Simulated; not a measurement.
Base system: Na2S in the anti-fluorite structure (space group Fm-3m, No. 225; a = 6.568 Å). Axes: x, y, z lie along the cube axes.

Computed with Kohn–Sham DFT with the PBE functional, run with PAW and 420 eV plane waves, without spin-orbit coupling.

One thing is altered: the cell is compressed by 1.50 % along z with no lateral relaxation; the atoms relax in the strained cell.

**Question.** Predict the stress tensor and what it implies for the stiffness.

**Answer.** Stress of the strained cell less that of the base (GPa, compression positive):
```
   0.24    0.00    0.00
   0.00    0.24    0.00
   0.00    0.00    0.82
```

Then −Δσ_ii/ε with ε = -0.0150 gives secant stiffness values (nonlinear terms included at this strain): C33 ≈ 55 GPa.

Whether these cells are dynamically stable was not tested.
